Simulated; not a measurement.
Start from HfO2 (space group P4_2/nmc, No. 137; a = 3.568 Å, c = 5.167 Å). Axes: x, y, z lie along a, b, c of the conventional cell.

Structures relaxed with the program, PBEsol, PAW, cutoff 420 eV, spin-orbit coupling left out, earlier PAW set.

Base:

Simulated powder pattern, Cu Kα1, λ = 1.54056 Å (kinematic, ideal powder, no thermal factors, no anomalous dispersion; the 14 strongest lines at most, above 2 %, up to 2θ = 90°):

```json
[
 {"2θ (°)": "30.42", "I/Imax (%)": "100", "hkl": "(101)"},
 {"2θ (°)": "34.70", "I/Imax (%)": "13", "hkl": "(002)"},
 {"2θ (°)": "35.56", "I/Imax (%)": "22", "hkl": "(110)"},
 {"2θ (°)": "50.53", "I/Imax (%)": "32", "hkl": "(112)"},
 {"2θ (°)": "51.17", "I/Imax (%)": "16", "hkl": "(200)"},
 {"2θ (°)": "59.56", "I/Imax (%)": "16", "hkl": "(103)"},
 {"2θ (°)": "60.70", "I/Imax (%)": "30", "hkl": "(211)"},
 {"2θ (°)": "63.31", "I/Imax (%)": "10", "hkl": "(202)"},
 {"2θ (°)": "75.28", "I/Imax (%)": "5.1", "hkl": "(220)"},
 {"2θ (°)": "82.31", "I/Imax (%)": "13", "hkl": "(213)"},
 {"2θ (°)": "83.32", "I/Imax (%)": "6.2", "hkl": "(301)"},
 {"2θ (°)": "84.13", "I/Imax (%)": "5.6", "hkl": "(114)"},
 {"2θ (°)": "85.62", "I/Imax (%)": "4.8", "hkl": "(222)"},
 {"2θ (°)": "86.12", "I/Imax (%)": "4.5", "hkl": "(310)"}
]
```

After one change:

Simulated powder pattern, Cu Kα1, λ = 1.54056 Å (kinematic, ideal powder, no thermal factors, no anomalous dispersion; the 14 strongest lines at most, above 2 %, up to 2θ = 90°):

```json
[
 {"2θ (°)": "30.45", "I/Imax (%)": "100"},
 {"2θ (°)": "34.67", "I/Imax (%)": "13"},
 {"2θ (°)": "35.61", "I/Imax (%)": "22"},
 {"2θ (°)": "50.55", "I/Imax (%)": "32"},
 {"2θ (°)": "51.24", "I/Imax (%)": "16"},
 {"2θ (°)": "59.54", "I/Imax (%)": "16"},
 {"2θ (°)": "60.78", "I/Imax (%)": "30"},
 {"2θ (°)": "63.36", "I/Imax (%)": "10"},
 {"2θ (°)": "75.40", "I/Imax (%)": "5.1"},
 {"2θ (°)": "82.36", "I/Imax (%)": "13"},
 {"2θ (°)": "83.45", "I/Imax (%)": "6.2"},
 {"2θ (°)": "84.11", "I/Imax (%)": "5.7"},
 {"2θ (°)": "85.73", "I/Imax (%)": "4.8"},
 {"2θ (°)": "86.27", "I/Imax (%)": "4.5"}
]
```

**Question.** Which change produced these results?
A) tensor shear ε_xy = −0.91 %
B) uniaxial strain ε_zz = −2.61 %
C) uniaxial strain ε_xx = +5.25 %
D) biaxial strain −0.14 %, plane normal [001], relaxed out of plane

**Answer.** D, biaxial strain −0.14 %, plane normal [001], relaxed out of plane. Its volume per atom is 10.94 Å³ against 10.96 Å³, and its space group is P4_2/nmc (No. 137).

No phonon test of stability was made. This is not the structure that HfO2 has at room temperature and ambient pressure.
